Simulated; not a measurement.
**MoSi₂: Pb on a Si site**

Start from a 15-atom supercell of MoSi2 (space group I4/mmm, No. 139; a = 3.2169 Å, c = 7.8730 Å) at its relaxed geometry.

The change: one Si atom is replaced by Pb, atoms relaxed at fixed cell, starting from a slightly rattled geometry.

Level of theory: Kohn–Sham DFT with the PBE functional, run with PAW and 420 eV plane waves, no spin-orbit coupling. Γ-centred 7×7×7 mesh, Fermi–Dirac width 0.05 eV.

The pressure goes from zero to 13.4 GPa and the largest displacement of a host atom from its site in the perfect cell is 0.11 Å. The distance from the defect site to the single Si atom nearest to it in the perfect cell rises by 11 pm (260 pm → 271 pm).

Cost of the whole job for the changed cell (relaxation, final SCF and bands): about 8 core-minutes (a rough figure).

The supercell is small and neutral, with no finite-size correction: defects see their images.
